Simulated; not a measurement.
We consider TaS2 (P6₃/mmc, No. 194; undistorted form, which takes a superstructure on cooling), described by PBE-D4 (PAW).

Numerical settings: plane-wave cutoff 500 eV, scalar-relativistic PAW data made under PBE.

Computed at the level's own relaxed cell.

**Question.** Predict the volume per atom, lattice parameter a and c axis length.

**Answer.** 
* **volume per atom**: 18.96 Å³/atom
* **lattice parameter a**: 3.311 Å
* **c axis length**: 11.979 Å

Spin–orbit coupling is not included.

Static lattice: no zero-point or thermal effects.

The program is a quantum-chemistry and plane-wave code.
